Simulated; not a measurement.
(SiC)2/(ZnO)2 zinc blende (110) superlattice on SiC (ZnO held in this type, which need not be the stable form), space group Pmn2_1.

```yaml
crystal:
  lattice:
    - [3.09705, 0.00000, 0.00000]
    - [0.00000, 4.37979, 0.00000]
    - [0.00000, 0.00000, 6.39414]
  atoms:
    - { symbol: Si, position: [0.00000, 0.99075, 0.00354] }
    - { symbol: C, position: [0.50000, 0.21726, 0.01166] }
    - { symbol: Si, position: [0.50000, 0.49075, 0.23489] }
    - { symbol: C, position: [0.00000, 0.71726, 0.22677] }
    - { symbol: Zn, position: [0.00000, 0.99064, 0.47419] }
    - { symbol: O, position: [0.50000, 0.30135, 0.47495] }
    - { symbol: Zn, position: [0.50000, 0.49064, 0.76424] }
    - { symbol: O, position: [0.00000, 0.80135, 0.76348] }
```

These are PBE (plane waves to 420 eV, PAW) values and carry that method's errors. No spin–orbit coupling; PBE gaps are too small against experiment. Its k-point mesh 8×6×4, Fermi–Dirac width 0.01 eV.

### Question
List the levels next to the gap at Γ of this cell's own (folded) zone, from the top of the valence band (the table ends after a fixed count of bands, which can cut a degenerate set).

### Answer
| band | E − E_v (eV) |
|---|---|
| v4 | -1.397 |
| v3 | -1.342 |
| v2 | -0.164 |
| v1 | -0.012 |
| c1 | 2.279 |
| c2 | 2.935 |
| c3 | 5.511 |
